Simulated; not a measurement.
SnSe (Fm-3m, No. 225, 2 atoms in the cell; start COD 9008725; the formula has other measured phases): bulk modulus B0 by level of theory

No measured value is used here.

| level (code) | value (GPa) | cell (Å³/atom) |
|---|---|---|
| LDA | 59.9 | 25.63 |
| PBEsol | … | 26.32 |
| r²SCAN | 53.3 | 27.25 |

Problem. Some entries are withheld; supply them.

Solution. 
- PBEsol, value (GPa): 55.9

LDA, PBEsol, r²SCAN: the bulk modulus is −V dP/dV from two relaxed cells at ±2 % in volume. LDA, PBEsol, r²SCAN: the relaxation could not lower the start's symmetry, so the cell can be a saddle point above a distorted one. Each level is taken at its own relaxed cell. Cutoffs differ between the levels. The program's density-functional and Hartree–Fock values are scalar-relativistic unless marked +SOC, with PAW data made under PBE.
